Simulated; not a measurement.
Response to strain in PbI2

The reference is PbI$_{2}$ in the CdI2 type structure (space group P-3m1, No. 164; a = 4.5593 Å, c = 6.9727 Å). Axes: x lies along a and z along c of the hexagonal cell.

Strains are applied to the cell and any free atomic positions relax; under biaxial strain the out-of-plane vector relaxes too.

Level of theory: plane-wave PAW DFT at the PBE-D3(BJ) level (unnamed code 420 eV), spin-orbit coupling left out, earlier PAW set.

Notes on the quantities. pressure: mean of the normal stresses, compression positive.

| variant | pressure | hole mass | band gap |
|---|---|---|---|
| base | 0.00 GPa | 0.59 mₑ along k, 0.74 mₑ across (at A) | 2.19 eV |
| biaxial strain −4.79 %, plane normal [001], relaxed out of plane | 0.99 GPa | 0.35 mₑ along k, 0.87 mₑ across (at A) | 2.29 eV |
| biaxial strain −4.70 %, plane normal [001], relaxed out of plane | 0.97 GPa | 0.35 mₑ along k, 0.87 mₑ across (at A) | 2.29 eV |
| biaxial strain −4.40 %, plane normal [001], relaxed out of plane | 0.90 GPa | 0.36 mₑ along k, 0.86 mₑ across (at A) | 2.28 eV |
| biaxial strain −0.34 %, plane normal [001], relaxed out of plane | 0.06 GPa | 0.56 mₑ along k, 0.73 mₑ across (at A) | 2.19 eV |
| biaxial strain +1.09 %, plane normal [001], relaxed out of plane | [?] | [?] | [?] |
| isotropic strain −5.83 % | 4.64 GPa | 0.32 mₑ along k, 0.24 mₑ across (at A) | 1.83 eV |
| isotropic strain −0.68 % | 0.30 GPa | 0.54 mₑ along k, 0.61 mₑ across (at A) | 2.15 eV |
| isotropic strain +4.78 % | -1.19 GPa | 1.0 mₑ (at H) | 2.24 eV |
| tensor shear ε_xz = −1.19 % | 0.03 GPa | – | 2.18 eV |

### Question
Some entries are withheld; estimate them.

### Answer

- biaxial strain +1.09 %, plane normal [001], relaxed out of plane, pressure: -0.18 GPa
- biaxial strain +1.09 %, plane normal [001], relaxed out of plane, hole mass: 0.71 mₑ (at A)
- biaxial strain +1.09 %, plane normal [001], relaxed out of plane, band gap: 2.17 eV

With I and Pb present, leaving out spin-orbit coupling can change the band edges. Effective masses come from finite differences of ±0.01 Å⁻¹. Along k means along the line from Γ to the band edge. Whether these cells are dynamically stable was not tested.
